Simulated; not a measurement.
Consider MoTe₂ (space group P6_3/mmc, No. 194; layered, stacked along the Cartesian z axis).

```yaml
crystal:
  lattice:
    - [3.43402, 0.00000, 0.00000]
    - [-1.71701, 2.97395, 0.00000]
    - [0.00000, 0.00000, 13.32941]
  atoms:
    - { symbol: Te, position: [0.66667, 0.33333, 0.38621] }
    - { symbol: Te, position: [0.33333, 0.66667, 0.88621] }
    - { symbol: Te, position: [0.33333, 0.66667, 0.61379] }
    - { symbol: Te, position: [0.66667, 0.33333, 0.11379] }
    - { symbol: Mo, position: [0.66667, 0.33333, 0.75000] }
    - { symbol: Mo, position: [0.33333, 0.66667, 0.25000] }
```

Cartesian axes are those of the cell as printed.

Level of theory: PBEsol-D3(BJ) (PAW, no spin-orbit coupling).

Perturbation: an isotropic linear strain of −1.80 %, atoms relaxed at fixed cell.

**Question.** Predict the stress tensor and what it implies for the stiffness.

**Answer.** Stress of the strained cell less that of the base (GPa, compression positive):
```
   4.46    0.00    0.00
   0.00    4.46    0.00
   0.00    0.00    3.56
```

Then B = −ΔP/(ΔV/V₀) with ΔV/V₀ = -0.0530 gives secant stiffness values (nonlinear terms included at this strain): B (at held cell shape, above the free-shape value) ≈ 78 GPa.

As a check, the harmonic strain energy −½ V₀ Δσ:ε is 16 meV/atom; the computed energy rise is 15 meV/atom.

No phonon test of stability was made.
